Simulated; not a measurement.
Start from AlRu in the CsCl type structure (space group Pm-3m, No. 221; a = 2.983 Å; relaxed with 0.1 eV smearing).

Structures relaxed with r2SCAN (plane waves to 500 eV, PAW, spin-orbit coupling left out).

Base:

Simulated powder pattern, Co Kα, λ = 1.79026 Å (kinematic, ideal powder, no thermal factors, no anomalous dispersion; the 10 strongest lines at most, above 2 %, up to 2θ = 90°):

```csv
2θ (°),I/Imax (%),hkl
34.92,48,(100)
50.22,100,(110)
62.63,12,(111)
73.76,16,(200)
84.28,16,(210)
```

It is then changed as follows: an isotropic linear strain of +2.98 %; the atoms relax in the strained cell.

Question: Predict the new powder pattern.

Answer: 
Simulated powder pattern, Co Kα, λ = 1.79026 Å (kinematic, ideal powder, no thermal factors, no anomalous dispersion; the 10 strongest lines at most, above 2 %, up to 2θ = 90°):

```
2θ (°)  d (Å)  I/Imax (%)    hkl
------  -----  ----------  -----
33.88   3.072          47  (100)
48.67   2.172         100  (110)
60.62   1.774          12  (111)
71.29   1.536          16  (200)
81.32   1.374          15  (210)
```

The indices refer to the base's conventional cell; one index is shown for lines that coincide.

No phonon test of stability was made. All final runs are without spin polarisation.

The program is a code for electronic structure.
